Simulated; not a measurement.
Take Pd in the fcc (Cu type) structure (space group Fm-3m, No. 225; a = 3.945 Å; relaxed with 0.1 eV smearing) as the base. Axes: x, y, z lie along the cube axes.

The values are results of PBE, PAW, 420 eV (without spin-orbit coupling), earlier PAW set, not measurements.

The change: biaxial strain −0.37 %, plane normal [001], relaxed out of plane (Cartesian); in-plane vectors clamped, the third vector and the atoms free.

### Question
How does this affect the out-of-plane strain?

### Answer
The out-of-plane strain amounts to +0.54 %.

### Question
Predict the new in-plane stress.

### Answer
The mean in-plane stress (compression positive) is +0.5 GPa.

Stability against distortions was not tested. The final runs are not spin-polarised.
